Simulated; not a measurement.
# Li under a change: H interstitial (started 1.83 Å from the nearest host atom)

The parent structure is a 12-atom supercell of Li in the bcc (W type) structure (space group Im-3m, No. 229; a = 3.476 Å) at its relaxed geometry.

One thing is altered: a neutral H interstitial (started 1.83 Å from the nearest host atom), atoms relaxed at fixed cell, starting from a slightly rattled geometry.

All numbers come from r2SCAN (PAW, spin-orbit coupling left out), earlier PAW set. Γ-centred 6×6×5 mesh, Fermi–Dirac width 0.05 eV.

| quantity | base | changed | shift |
|---|---|---|---|
| pressure | 0.0 GPa | -0.4 GPa | -0.4 GPa |
| largest displacement of a host atom from its site in the perfect cell | – | 0.40 Å | – |
| final site of the added atom | – | 4 Li at 1.98–2.10 Å, with at least one more Li close behind at 2.15 Å | – |

In so small a cell the defect repeats every few ångströms: this is an ordered compound, not a dilute defect. All final runs are without spin polarisation. The defect cell is not spin-polarised.
